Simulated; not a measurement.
Base system: HgI2 in the 2H-MoS2 type structure (space group P6_3/mmc, No. 194; a = 4.166 Å, c = 14.183 Å; a hypothetical phase, not in the database extracts checked).

(Cell as relaxed with PBE-D3(BJ).)

Levels (PAW, earlier PAW set): PBE-D3(BJ) (420 eV, spin-orbit coupling left out); PBEsol-D3(BJ) (420 eV, spin-orbit coupling left out).

Each level relaxes its own structure.

| base | PBE-D3(BJ) | PBEsol-D3(BJ) |
|---|---|---|
| volume per atom | 35.53 Å³ | 32.44 Å³ |
| lattice parameter a | 7.873 bohr | 7.693 bohr |
| band gap | 0.34 eV | zero |

Perturbation: the layers are restacked (two layers a cell, second shifted by a/√3 one way, start P-6m2; a/√3 is a third of the long diagonal of a hexagonal layer's cell, and shifts in brackets are in units of the in-plane vectors) and relaxed.

```json
[
 {"quantity": "band gap", "PBE-D3(BJ)": "0.55 eV", "PBEsol-D3(BJ)": "0.27 eV"},
 {"quantity": "gap character (in this cell's own zone, which can be folded)", "PBE-D3(BJ)": "indirect, K–Γ (46 % along) → M", "PBEsol-D3(BJ)": "indirect, K–Γ (46 % along) → M"},
 {"quantity": "energy relative to the base (σ→0) (rounded to 0.01 eV)", "PBE-D3(BJ)": "0.00 eV/atom", "PBEsol-D3(BJ)": "-0.01 eV/atom"},
 {"quantity": "volume per atom", "PBE-D3(BJ)": "35.27 Å³", "PBEsol-D3(BJ)": "32.31 Å³"}
]
```

PBE-D3(BJ)'s band gap lies 0.275 eV above PBEsol-D3(BJ)'s; PBE-D3(BJ)'s volume per atom lies 2.965 Å³ above PBEsol-D3(BJ)'s (9.2 %); the two agree on the gap character. Neither level is exact; PBEsol-D3(BJ) is the comparison here, not a measurement.

With Hg and I present, leaving out spin-orbit coupling can change the band edges. Stability against distortions was not tested. All final runs are without spin polarisation. A zero or small gap of HgI2 can be the functional's error rather than a property of the material. k-point labels follow each cell's own Brillouin zone.
